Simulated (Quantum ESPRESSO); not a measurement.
Worked example: self-consistent single point of ZnSnO3 (R3c, 10 atoms in the cell) in Quantum ESPRESSO.

Method of the run: PBE, PSlibrary PAW (PBE) pseudopotentials (plane waves; Quantum ESPRESSO).

```
CELL_PARAMETERS angstrom
      2.67544     1.54467     4.74148
     -2.67544     1.54467     4.74148
      0.00000    -3.08934     4.74148
ATOMIC_POSITIONS crystal
  Zn 0.28407 0.28407 0.28407
  Zn 0.78407 0.78407 0.78407
  Sn 0.00184 0.00184 0.00184
  Sn 0.50184 0.50184 0.50184
  O  0.89277 0.21281 0.60710
  O  0.60710 0.89277 0.21281
  O  0.21281 0.60710 0.89277
  O  0.10710 0.71281 0.39277
  O  0.71281 0.39277 0.10710
  O  0.39277 0.10710 0.71281
```

Reference input (self-consistent single point, DFT, PBE, plane waves, PSlibrary PAW (PBE) pseudopotentials): ecutwfc = 55 Ry; ecutrho = 330 Ry; occupations = smearing; smearing = fd; degauss = 0.00147 Ry; K_POINTS = automatic 5 5 5 0 0 0; conv_thr = 1e-09 Ry. This run's input differs from it in these lines:

```diff
@@ -38,3 +38,3 @@
 K_POINTS automatic
-5 5 5  0 0 0
+3 3 3  0 0 0
 CELL_PARAMETERS angstrom
```

Output, abridged:

```
     Self-consistent Calculation

     iteration #  1     ecut=    55.00 Ry     beta= 0.70

---- Real-time Memory Report at c_bands before calling an iterative solver
           310 MiB given to the printing process from OS
           102 MiB allocation reported by mallinfo(arena+hblkhd)
------------------

     total energy              =   -1620.62666671 Ry
     estimated scf accuracy    <       2.27334447 Ry

     iteration #  2     ecut=    55.00 Ry     beta= 0.70

---- Real-time Memory Report at c_bands before calling an iterative solver
           367 MiB given to the printing process from OS
   [... lines left out ...]

---- Real-time Memory Report at c_bands before calling an iterative solver
           379 MiB given to the printing process from OS
           146 MiB allocation reported by mallinfo(arena+hblkhd)
------------------

     total energy              =   -1621.77052664 Ry
     estimated scf accuracy    <          2.7E-09 Ry

     iteration # 11     ecut=    55.00 Ry     beta= 0.70

---- Real-time Memory Report at c_bands before calling an iterative solver
           379 MiB given to the printing process from OS
           146 MiB allocation reported by mallinfo(arena+hblkhd)
------------------
     End of self-consistent calculation

     the Fermi energy is     9.2054 ev

!    total energy              =   -1621.77052664 Ry
     estimated scf accuracy    <          6.5E-12 Ry
     smearing contrib. (-TS)   =      -0.00000000 Ry
     internal energy E=F+TS    =   -1621.77052664 Ry

      -> PAW hartree energy AE =     620.10448541 Ry
      -> PAW hartree energy PS =    -616.55153341 Ry
      -> PAW xc energy AE      =   -1044.76923010 Ry
      -> PAW xc energy PS      =     231.39722552 Ry
      -> total E_H with PAW    =     215.10361429 Ry
      -> total E_XC with PAW   =   -1049.36284969 Ry

     convergence has been achieved in  11 iterations

     Forces acting on atoms (cartesian axes, Ry/au):

     atom    1 type  1   force =     0.00000000    0.00000000   -0.00157550
   [... lines left out ...]

     Total force =     0.008807     Total SCF correction =     0.000003

          total   stress  (Ry/bohr**3)                   (kbar)     P=      -12.50
  -0.00009057   0.00000000   0.00000000          -13.32        0.00        0.00
  -0.00000000  -0.00009057   0.00000000           -0.00      -13.32        0.00
   0.00000000   0.00000000  -0.00007370            0.00        0.00      -10.84

   JOB DONE.
```

The run converged in 11 iterations. Against the reference run the free energy rises by 1.3 meV/atom, the pressure hardly changes (-1.18 to -1.25 GPa), the largest force hardly changes (0.090 to 0.088 eV/Å) and the gap on the mesh hardly changes (1.034 to 1.032 eV).

The starting cell comes from a database of computed structures (which also holds hypothetical and non-ambient phases and stackings), without a prior relaxation at this level.

Cost on one core of a shared machine: roughly 2 min.
